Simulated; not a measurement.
```yaml
crystal:
  lattice:
    - [3.21632, 0.00000, 0.00000]
    - [-1.60816, 2.78542, 0.00000]
    - [0.00000, 0.00000, 39.15998]
  atoms:
    - { symbol: Al, position: [0.00000, 0.00000, 0.99892] }
    - { symbol: N, position: [0.00000, 0.00000, 0.04768] }
    - { symbol: Al, position: [0.33333, 0.66667, 0.06302] }
    - { symbol: N, position: [0.33333, 0.66667, 0.11151] }
    - { symbol: Ga, position: [0.66667, 0.33333, 0.12854] }
    - { symbol: N, position: [0.66667, 0.33333, 0.17878] }
    - { symbol: Ga, position: [0.00000, 0.00000, 0.19554] }
    - { symbol: N, position: [0.00000, 0.00000, 0.24583] }
    - { symbol: Ga, position: [0.33333, 0.66667, 0.26260] }
    - { symbol: N, position: [0.33333, 0.66667, 0.31289] }
    - { symbol: Ga, position: [0.66667, 0.33333, 0.32965] }
    - { symbol: N, position: [0.66667, 0.33333, 0.37995] }
    - { symbol: Ga, position: [0.00000, 0.00000, 0.39671] }
    - { symbol: N, position: [0.00000, 0.00000, 0.44700] }
    - { symbol: Ga, position: [0.33333, 0.66667, 0.46376] }
    - { symbol: N, position: [0.33333, 0.66667, 0.51405] }
    - { symbol: Ga, position: [0.66667, 0.33333, 0.53081] }
    - { symbol: N, position: [0.66667, 0.33333, 0.58110] }
    - { symbol: Ga, position: [0.00000, 0.00000, 0.59786] }
    - { symbol: N, position: [0.00000, 0.00000, 0.64815] }
    - { symbol: Ga, position: [0.33333, 0.66667, 0.66491] }
    - { symbol: N, position: [0.33333, 0.66667, 0.71520] }
    - { symbol: Ga, position: [0.66667, 0.33333, 0.73197] }
    - { symbol: N, position: [0.66667, 0.33333, 0.78226] }
    - { symbol: Ga, position: [0.00000, 0.00000, 0.79902] }
    - { symbol: N, position: [0.00000, 0.00000, 0.84932] }
    - { symbol: Ga, position: [0.33333, 0.66667, 0.86608] }
    - { symbol: N, position: [0.33333, 0.66667, 0.91636] }
    - { symbol: Ga, position: [0.66667, 0.33333, 0.93326] }
    - { symbol: N, position: [0.66667, 0.33333, 0.98387] }
```

These are PBE (plane waves to 420 eV, PAW) values and carry that method's errors. Spin–orbit coupling is left out; PBE gaps are too small against experiment. Its k-point mesh 9×9×1, Fermi–Dirac width 0.01 eV.

### Question
This cell holds two materials in layers. Name them, and give its gap.

### Answer
A (111) superlattice of 2 double layers of AlN and 13 of GaN (both in the zinc blende type), in-plane lattice that of GaN; the cell holds Al2N15Ga13 (AlN and GaN held in this type, which need not be the stable form).
* **strain of bulk AlN held on this lattice, in plane and along the normal**: +3.30 %, then -1.10 %
* **PBE gap of the superlattice over the mesh and listed points off it**: 1.63 eV
